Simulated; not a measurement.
The reference is Ta in the bcc (W type) structure (space group Im-3m, No. 229; a = 3.2819 Å).

Perturbation: cell and atoms relaxed at a pressure of 15 GPa.

Levels (PAW): PBEsol (420 eV, without spin-orbit coupling); PBEsol+SOC (420 eV, spin-orbit coupling included).

The geometry is relaxed with PBEsol.

- PBEsol pressure: 15.0 GPa

Q: Predict the pressure from PBEsol+SOC.

A: The pressure shrinks by 0.2 GPa (15.0 GPa → 14.8 GPa).

Single points use the geometry relaxed with PBEsol. Differences between runs with and without spin-orbit coupling are approximate. Load acts through the strain it causes; cell and atoms are relaxed under it. No phonon test of stability was made. No other phases were tried under pressure. The runs without spin-orbit coupling are not spin-polarised.
